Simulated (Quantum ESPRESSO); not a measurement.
Worked example: self-consistent single point of Zr₂Ni (I4/mcm, 6 atoms in the cell) in Quantum ESPRESSO

Computed with PBEsol, GBRV 1.5 ultrasoft (PBESOL) pseudopotentials (plane waves; Quantum ESPRESSO 7.5).

This input was run:

```fortran
&control
  calculation = 'scf',
  prefix = 'run',
  outdir = './tmp',
  pseudo_dir = './',
  tprnfor = .true.,
  tstress = .true.,
/
&system
  ibrav = 0,
  nat = 6,
  ntyp = 2,
  ecutwfc = 50,
  ecutrho = 400,
  occupations = 'smearing',
  smearing = 'fd',
  degauss = 0.0099958,
/
&electrons
  conv_thr = 1.0d-9,
/
ATOMIC_SPECIES
Zr    91.2240  zr_pbesol_v1.uspp.F.UPF
Ni    58.6934  ni_pbesol_v1.4.uspp.F.UPF
ATOMIC_POSITIONS crystal
Zr    0.66441000    0.16441000    0.82882000
Zr    0.33559000    0.83559000    0.17118000
Zr    0.16441000    0.33559000    0.50000000
Zr    0.83559000    0.66441000    0.50000000
Ni    0.25000000    0.25000000    0.00000000
Ni    0.75000000    0.75000000    0.00000000
K_POINTS automatic
5 5 5  0 0 0
CELL_PARAMETERS bohr
  -6.23893836     6.23893836     5.05196926
   6.23893836    -6.23893836     5.05196926
   6.23893836     6.23893836    -5.05196926
```

The program printed (abridged):

```
     Message from routine setup:
     using ibrav=0 with symmetry is DISCOURAGED, use correct ibrav instead
     G-vector sticks info
     --------------------
     sticks:   dense  smooth     PW     G-vecs:    dense   smooth      PW
     Sum        2841    1417    417               106277    37531    5777

     bravais-lattice index     =            0
     lattice parameter (alat)  =      10.1672  a.u.
     unit-cell volume          =     786.5785 (a.u.)^3
     number of atoms/cell      =            6
     number of atomic types    =            2
     number of electrons       =        84.00
     number of Kohn-Sham states=           50
     kinetic-energy cutoff     =      50.0000  Ry
     charge density cutoff     =     400.0000  Ry
     scf convergence threshold =      1.0E-09
     mixing beta               =       0.7000
     number of iterations used =            8  plain     mixing
     Exchange-correlation= SLA  PW   PSX  PSC
                           (   1   4  10   8   0   0   0)

     crystal axes: (cart. coord. in units of alat)
               a(1) = (  -0.613636   0.613636   0.496891 )
               a(2) = (   0.613636  -0.613636   0.496891 )
               a(3) = (   0.613636   0.613636  -0.496891 )

     reciprocal axes: (cart. coord. in units 2 pi/alat)
               b(1) = (  0.000000  0.814815  1.006257 )
               b(2) = (  0.814815  0.000000  1.006257 )
               b(3) = (  0.814815  0.814815  0.000000 )

     ./zr_pbesol_v1.uspp.F.UPF
     Pseudo is Ultrasoft + core correction, Zval = 12.0
     Using radial grid of  887 points,  6 beta functions with:
     Q(r) pseudized with  6 coefficients,  rinner =    1.200   1.200   1.200
                                                       1.200   1.200

     ./ni_pbesol_v1.4.uspp.F.UPF
     Pseudo is Ultrasoft + core correction, Zval = 18.0
     Using radial grid of  865 points,  6 beta functions with:
     Q(r) pseudized with 10 coefficients,  rinner =    0.980   0.980   0.980
                                                       0.980   0.980

     atomic species   valence    mass     pseudopotential
     Zr               12.00    91.22400     Zr( 1.00)
     Ni               18.00    58.69340     Ni( 1.00)

     16 Sym. Ops., with inversion, found ( 8 have fractional translation)

   Cartesian axes

     site n.     atom                  positions (alat units)
         1        Zr     tau(   1) = (   0.2017759   0.8154124  -0.0000000  )
         2        Zr     tau(   2) = (   0.4118605  -0.2017759   0.4968910  )
         3        Zr     tau(   3) = (   0.4118605   0.2017759   0.0000000  )
         4        Zr     tau(   4) = (   0.2017759   0.4118605   0.4968910  )
         5        Ni     tau(   5) = (   0.0000000   0.0000000   0.2484455  )
         6        Ni     tau(   6) = (   0.0000000   0.0000000   0.7453365  )

     number of k points=    18  Fermi-Dirac smearing, width (Ry)=  0.0100
                       cart. coord. in units 2pi/alat
        k(    1) = (   0.0000000   0.0000000   0.0000000), wk =   0.0160000
        k(    2) = (   0.1629629   0.1629629   0.0000000), wk =   0.0640000
        k(    3) = (   0.3259259   0.3259259   0.0000000), wk =   0.0640000
   [... 15 lines left out ...]

     Dense  grid:   106277 G-vectors     FFT dimensions: (  72,  72,  72)

     Smooth grid:    37531 G-vectors     FFT dimensions: (  48,  48,  45)

     Initial potential from superposition of free atoms

     starting charge      79.9921, renormalised to      84.0000

     negative rho (up, down):  2.561E-01 0.000E+00

     Self-consistent Calculation

     iteration #  1     ecut=    50.00 Ry     beta= 0.70
     Davidson diagonalization with overlap
     ethr =  1.00E-02,  avg # of iterations =  2.4

     negative rho (up, down):  2.385E-01 0.000E+00

     total energy              =   -1038.12570476 Ry
     estimated scf accuracy    <      58.27749984 Ry

     iteration #  2     ecut=    50.00 Ry     beta= 0.70
     Davidson diagonalization with overlap
     ethr =  1.00E-02,  avg # of iterations =  4.0

     negative rho (up, down):  2.381E-01 0.000E+00

     total energy              =   -1079.14864891 Ry
     estimated scf accuracy    <     196.08866811 Ry

     iteration #  3     ecut=    50.00 Ry     beta= 0.70
     Davidson diagonalization with overlap
     ethr =  1.00E-02,  avg # of iterations =  4.9

     negative rho (up, down):  2.495E-01 0.000E+00

     total energy              =   -1079.84767626 Ry
     estimated scf accuracy    <      34.26680055 Ry

   [... 14 blocks of this kind left out ...]

     iteration # 18     ecut=    50.00 Ry     beta= 0.70
     Davidson diagonalization with overlap
     ethr =  1.22E-10,  avg # of iterations =  1.6

     negative rho (up, down):  2.487E-01 0.000E+00

     total energy              =   -1082.84186820 Ry
     estimated scf accuracy    <          4.0E-09 Ry

     iteration # 19     ecut=    50.00 Ry     beta= 0.70
     Davidson diagonalization with overlap
     ethr =  4.75E-12,  avg # of iterations =  4.5

     negative rho (up, down):  2.487E-01 0.000E+00

     End of self-consistent calculation

          k = 0.0000 0.0000 0.0000 (  4675 PWs)   bands (ev):

   -88.7364 -88.7322 -49.3176 -49.2657 -49.2639 -49.2639 -49.2592 -49.2592
   -34.2809 -34.2092 -34.1411 -34.1411 -12.5540 -12.4697 -12.4680 -12.4680
   -12.3783 -12.3783 -12.2510 -12.1736 -12.1625 -11.9728 -11.9728 -11.9189
     7.8598  10.7786  11.0135  11.3147  11.3147  11.8787  12.1839  12.1870
    12.2484  12.8232  12.8232  12.9318  13.4816  13.4816  13.5152  14.0989
    14.0989  14.2766  14.3193  14.5507  14.5507  14.8132  15.8961  15.9587
    16.0063  16.4909

          k = 0.1630 0.1630 0.0000 (  4698 PWs)   bands (ev):

   -88.7364 -88.7322 -49.3176 -49.2657 -49.2640 -49.2639 -49.2592 -49.2592
   -34.2716 -34.2094 -34.1501 -34.1411 -12.5250 -12.5066 -12.5016 -12.4695
   -12.3707 -12.3167 -12.2339 -12.1864 -12.1258 -12.0328 -11.9741 -11.9316
     8.2092  10.8563  10.9538  11.3852  11.4493  11.7096  11.9829  12.1681
    12.1722  12.6877  12.8359  12.8934  13.2397  13.4958  13.6241  13.8580
    14.1065  14.1263  14.3308  14.5222  14.5956  14.8396  15.9848  16.2751
    16.2982  16.3101

   [... 16 blocks of this kind left out ...]

     the Fermi energy is    14.2749 ev

!    total energy              =   -1082.84186820 Ry
     estimated scf accuracy    <          3.6E-10 Ry
     smearing contrib. (-TS)   =      -0.03367351 Ry
     internal energy E=F+TS    =   -1082.80819470 Ry

     The total energy is F=E-TS. E is the sum of the following terms:
     one-electron contribution =    -641.02013125 Ry
     hartree contribution      =     357.68664645 Ry
     xc contribution           =    -140.76503236 Ry
     ewald contribution        =    -658.70967754 Ry

     convergence has been achieved in  19 iterations

     negative rho (up, down):  2.487E-01 0.000E+00

     Forces acting on atoms (cartesian axes, Ry/au):

     atom    1 type  1   force =     0.00003248    0.00003248    0.00000000
     atom    2 type  1   force =    -0.00003248   -0.00003248    0.00000000
     atom    3 type  1   force =    -0.00003248    0.00003248    0.00000000
     atom    4 type  1   force =     0.00003248   -0.00003248   -0.00000000
     atom    5 type  2   force =     0.00000000    0.00000000    0.00000000
     atom    6 type  2   force =     0.00000000   -0.00000000    0.00000000

     Total force =     0.000092     Total SCF correction =     0.000021
     SCF correction compared to forces is large: reduce conv_thr to get better values

     negative rho (up, down):  2.487E-01 0.000E+00
          total   stress  (Ry/bohr**3)                   (kbar)     P=      -97.29
  -0.00066232   0.00000000  -0.00000000          -97.43        0.00       -0.00
   0.00000000  -0.00066232   0.00000000            0.00      -97.43        0.00
   0.00000000   0.00000000  -0.00065942            0.00        0.00      -97.00

   JOB DONE.
```

The run converged in 19 iterations.

The starting cell comes from a database of computed structures (which also holds hypothetical and non-ambient phases and stackings), without a prior relaxation at this level. Its lattice was rescaled by a random factor within 2.5 % of one. Spin polarisation is off. With a pressure of about -10 GPa the cell is away from its equilibrium volume at this level.

Cost on one core of a shared machine: roughly 6 min.
